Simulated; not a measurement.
Start of a relaxation of Ni2Si (1 0 0) on silicon (1 1 1) (film strained to the substrate, faces as cut), prepared with a machine-learned potential:

```
CELL_PARAMETERS angstrom
      6.69935     0.00000    -0.01773
      0.00000     3.86787     0.02314
      0.20218    -1.59741    26.45714
ATOMIC_POSITIONS crystal
  Si 0.70665 0.23022 0.02831
  Si 0.03265 0.49438 0.02146
  Si 0.61804 0.19916 0.11339
  Si 0.11065 0.67485 0.10717
  Si 0.27881 0.19316 0.13764
  Si 0.78403 0.70708 0.14285
  Si 0.28071 0.23059 0.22860
  Si 0.78244 0.73484 0.23149
  Si 0.94966 0.24467 0.26053
  Si 0.44634 0.74198 0.25925
  Si 0.94899 0.27081 0.35012
  Si 0.44561 0.77023 0.34909
  Si 0.61367 0.28002 0.37819
  Si 0.11367 0.78009 0.38106
  Si 0.61597 0.30005 0.46685
  Si 0.11507 0.79749 0.47301
  Si 0.28787 0.30526 0.50025
  Si 0.77469 0.81115 0.50069
  Si 0.42140 0.32959 0.58263
  Si 0.63569 0.82218 0.58382
  Si 0.78582 0.71602 0.67040
  Si 0.56384 0.24243 0.75847
  Si 0.27337 0.23059 0.66234
  Si 0.06305 0.75039 0.76751
  Ni 0.46766 0.72960 0.70967
  Ni 0.88195 0.23516 0.72070
  Ni 0.97940 0.26612 0.81760
  Ni 0.37638 0.75972 0.80699
  Ni 0.11038 0.73316 0.68363
  Ni 0.23872 0.24351 0.74750
  Ni 0.61651 0.21337 0.65289
  Ni 0.73676 0.74940 0.77823
  Si 0.79417 0.77994 0.86113
  Si 0.54307 0.25198 0.94786
  Si 0.28845 0.28748 0.86034
  Si 0.03698 0.90191 0.95879
  Ni 0.48761 0.74937 0.90396
  Ni 0.86815 0.31093 0.91118
  Ni 0.11951 0.79956 0.87807
  Ni 0.22000 0.38180 0.94951
  Ni 0.61182 0.25981 0.84244
  Ni 0.72501 0.72644 0.98493
```

All values below come from PBE (plane waves to 420 eV, PAW). Scalar-relativistic, without spin–orbit coupling; the runs are not spin-polarised. Its k-point mesh 4×7×1, Fermi–Dirac width 0.05 eV.

Held fixed: cell quantities a, b, gamma; free forces relaxed under 0.04 eV/Å.

**Question.** What does it relax into, and how much energy is released?

**Answer.** The energy falls by 0.828 eV, and the end has space group P1.

```
CELL_PARAMETERS angstrom
      6.69938    -0.00027     0.00342
      0.00006     3.86721     0.07538
      0.28540    -1.23891    26.31067
ATOMIC_POSITIONS crystal
  Si 0.71596 0.22131 0.03104
  Si 0.03078 0.48406 0.02237
  Si 0.62336 0.19297 0.11655
  Si 0.11141 0.66945 0.10810
  Si 0.27991 0.17781 0.13794
  Si 0.78809 0.69605 0.14620
  Si 0.28136 0.19447 0.22890
  Si 0.78473 0.70496 0.23535
  Si 0.95342 0.20916 0.26339
  Si 0.44385 0.70158 0.26057
  Si 0.94956 0.22391 0.35301
  Si 0.43971 0.72076 0.35095
  Si 0.61106 0.22625 0.37866
  Si 0.10880 0.72957 0.38508
  Si 0.61081 0.24296 0.46792
  Si 0.10239 0.74537 0.47614
  Si 0.28016 0.24970 0.49996
  Si 0.76174 0.74969 0.50348
  Si 0.38728 0.26528 0.58392
  Si 0.62013 0.76542 0.58783
  Si 0.79645 0.78013 0.66897
  Si 0.59254 0.29181 0.74328
  Si 0.25713 0.27968 0.66524
  Si 0.08973 0.79911 0.77528
  Ni 0.46785 0.78503 0.70717
  Ni 0.91372 0.28892 0.71528
  Ni 0.98303 0.31037 0.81812
  Ni 0.40033 0.80223 0.80823
  Ni 0.11675 0.78418 0.68913
  Ni 0.26102 0.29347 0.75392
  Ni 0.62624 0.27589 0.64613
  Ni 0.75597 0.79643 0.76845
  Si 0.78532 0.79892 0.85649
  Si 0.52618 0.24909 0.95508
  Si 0.29729 0.32059 0.85750
  Si 0.02200 0.91306 0.95950
  Ni 0.49642 0.75134 0.90292
  Ni 0.83233 0.29734 0.90941
  Ni 0.11874 0.83524 0.87675
  Ni 0.19774 0.38527 0.94448
  Ni 0.61631 0.29551 0.83066
  Ni 0.71362 0.73218 0.98120
```
